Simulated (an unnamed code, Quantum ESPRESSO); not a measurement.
A Quantum ESPRESSO input for a self-consistent single point of CoPd3 (Pm-3m, 4 atoms in the cell) (DFT, PBEsol, plane waves, PSlibrary PAW (PBE) pseudopotentials):

```fortran
&CONTROL
 calculation = 'scf'
 prefix = 'run'
 outdir = './work'
 pseudo_dir = './'
 verbosity = 'high'
 tprnfor = .true.
 tstress = .true.
/
&SYSTEM
 ibrav = 0
 nat = 4
 ntyp = 2
 ecutwfc = 50
 ecutrho = 600
 occupations = 'smearing'
 smearing = 'fermi-dirac'
 degauss = 0.0073499
 nspin = 2
 starting_magnetization(1) = 0.333
 starting_magnetization(2) = 0.100
 input_dft = 'pbesol'
/
&ELECTRONS
 conv_thr = 1e-10
 mixing_beta = 0.3
/
ATOMIC_SPECIES
Co    58.9332  Co.pbe-n-kjpaw_psl.1.0.0.UPF
Pd   106.4200  Pd.pbe-n-kjpaw_psl.1.0.0.UPF
ATOMIC_POSITIONS {crystal}
Co    0.0000000000    0.0000000000    0.0000000000
Pd    0.0000000000    0.5000000000    0.5000000000
Pd    0.5000000000    0.0000000000    0.5000000000
Pd    0.5000000000    0.5000000000    0.0000000000
K_POINTS {automatic}
9 9 9  0 0 0
CELL_PARAMETERS {angstrom}
   3.8938790000     0.0000000000     0.0000000000
   0.0000000000     3.8938790000     0.0000000000
   0.0000000000     0.0000000000     3.8938790000
```

Question: Write the same calculation as an input for the unnamed code.

Answer: This is the input that was run; spellings and numerical settings could be chosen otherwise.

Unnamed-code input:
```yaml
crystal:
  lattice:
    - [3.89387900, 0.00000000, 0.00000000]
    - [0.00000000, 3.89387900, 0.00000000]
    - [0.00000000, 0.00000000, 3.89387900]
  atoms:
    - { symbol: Co, position_ang: [0.00000000, 0.00000000, 0.00000000], spin: 3.0 }
    - { symbol: Pd, position_ang: [0.00000000, 1.94693950, 1.94693950], spin: 1.0 }
    - { symbol: Pd, position_ang: [1.94693950, 0.00000000, 1.94693950], spin: 1.0 }
    - { symbol: Pd, position_ang: [1.94693950, 1.94693950, 0.00000000], spin: 1.0 }
basis:
  ecutwfc: 420.0
kpoints:
  mp_grid:
    grid: [9, 9, 9]
hamiltonian:
  xc: pbesol
  pseudopotentials:
    paw: { folder: ./paw }
    kind: paw
magnetization:
  spin_polarized: true
scf:
  occupations:
    method: fermi_dirac
    width: 0.1
output:
  forces: true
  eigenvalues: true
  stress: true
```

Basis settings and potentials, where a program has them, do not carry over. This input uses DFT, PBEsol, plane waves, PAW files made with PBE. Both were run: pressure -11.64 GPa in Quantum ESPRESSO and -12.10 in the unnamed code; size of the net moment 0.77 μB/atom in Quantum ESPRESSO and 0.77 in the unnamed code. The unnamed code's pressure is the one without its finite-basis correction.

On Quantum ESPRESSO: the starting cell comes from a database of computed structures (which also holds hypothetical and non-ambient phases and stackings), without a prior relaxation at this level. Its lattice was rescaled by a random factor within 2.5 % of one. The magnetic order is the one reached from the typed start; others were not searched systematically. With a pressure of about -12 GPa the cell is away from its equilibrium volume at this level.

On the unnamed code: the starting cell comes from a database of computed structures (which also holds hypothetical and non-ambient phases and stackings), without a prior relaxation at this level. Its lattice was rescaled by a random factor within 2.5 % of one. The magnetic order is the one reached from the typed start; others were not searched systematically. With a pressure of about -12 GPa the cell is away from its equilibrium volume at this level.
